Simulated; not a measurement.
A structure of PtTe2 on PtTe2 on PtTe2 on PtTe2 (PtTe2 octahedral (1T); facing atoms over hollows or bridges) off equilibrium:

```xyz
12
Lattice="3.9735 0.0000 0.0000 -1.9867 3.4411 0.0000 0.0000 0.0000 38.4200" Properties=species:S:1:pos:R:3 pbc="T T T"
Te     1.9867     1.1470     9.0000
Pt     0.0000     0.0000    10.3900
Te     0.0000     2.2941    11.7800
Te     0.0000     0.0000    14.8800
Pt     0.0000     2.2941    16.2700
Te     1.9867     1.1470    17.6600
Te     0.0000     2.2941    20.7600
Pt     1.9867     1.1470    22.1500
Te    -1.9867     3.4411    23.5400
Te     1.9867     1.1470    26.6400
Pt     0.0000     0.0000    28.0300
Te     0.0000     2.2941    29.4200
```

These are PBE+D3(BJ) (plane waves to 420 eV, PAW) values and carry that method's errors. No spin–orbit coupling. Its k-point mesh 12×12×1, Fermi–Dirac width 0.05 eV. A dipole correction is on.

Task: What forces act on the atoms (eV/Å, in the order given)?

Result: 
```
atom     Fx     Fy      Fz
----  -----  -----  ------
Te1   0.000  0.000  -0.247
Pt2   0.000  0.000   0.100
Te3   0.000  0.000   0.278
Te4   0.000  0.000  -0.298
Pt5   0.000  0.000  -0.034
Te6   0.000  0.000   0.349
Te7   0.000  0.000  -0.349
Pt8   0.000  0.000   0.034
Te9   0.000  0.000   0.298
Te10  0.000  0.000  -0.278
Pt11  0.000  0.000  -0.100
Te12  0.000  0.000   0.247
```
